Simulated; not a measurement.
System: cubic perovskite TlCdF3. Method: BLYP (plane waves, PAW).

Settings: plane-wave cutoff 520 eV, 8×8×8 k mesh, Fermi–Dirac smearing 0.01 eV, scalar-relativistic PAW data made under PBE.

Cell (measured lattice):

CdTlF3 is taken in the cubic space group Pm-3m (No. 221), the cubic perovskite structure, Pearson symbol cP5. Cell: a = b = c = 4.4000 Å, α = β = γ = 90.00°. Tl on 1a sees no neighbour by this rule. Cd on 1b sees 6 F at 2.200 Å (octahedral). F on 3c has 2 Cd at 2.200 Å (linear). (Neighbours: up to the widest gap in distance over summed covalent radii, below 1.35, at either atom; cation-cation and far metal-metal contacts left out.)

Estimate the band gap, smallest direct gap on the k points sampled and Γ–Γ gap that the calculation returns.


- band gap: 3.85 eV
- smallest direct gap on the k points sampled: 4.36 eV
- Γ–Γ gap: 6.54 eV

Note: cell and atoms aren't relaxed at this level (pressure 6.3 GPa).

Spin–orbit coupling is not included; with these elements it can move the gap by several tenths of an eV or more.

Computed values are for the static lattice.

The program is a first-principles code.
